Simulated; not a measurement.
Base system: Pd in the fcc (Cu type) structure (space group Fm-3m, No. 225; relaxed with 0.1 eV smearing).

```
Pd
1.0
    0.00000     1.97266     1.97266
    1.97266     0.00000     1.97266
    1.97266     1.97266     0.00000
Pd
1
Direct
  0.00000   0.00000   0.00000
```

Cartesian axes are those of the cell as printed.

Computed with an electronic-structure code, PBE, PAW, cutoff 420 eV, no spin-orbit coupling, earlier PAW set.

Strains are applied to the cell and any free atomic positions relax.

One change was made to it. Results:

The pressure (mean of the normal stresses, compression positive) goes from zero to 1.1 GPa; the energy goes up by 0.4 meV/atom.

Question: Which change produced these results?
A. uniaxial strain ε_zz = −0.66 %
B. uniaxial strain ε_zz = +1.82 %
C. uniaxial strain ε_xx = −2.45 %
D. tensor shear ε_yz = −0.94 %

Answer: A, uniaxial strain ε_zz = −0.66 %. For comparison, the pressure in the other runs: tensor shear ε_yz = −0.94 % gives 0.1 GPa; uniaxial strain ε_xx = −2.45 % gives 4.5 GPa; uniaxial strain ε_zz = +1.82 % gives -2.8 GPa.

No phonon test of stability was made. All final runs are without spin polarisation. Pd lies near a magnetic instability that expansion can trigger; it was not tested.
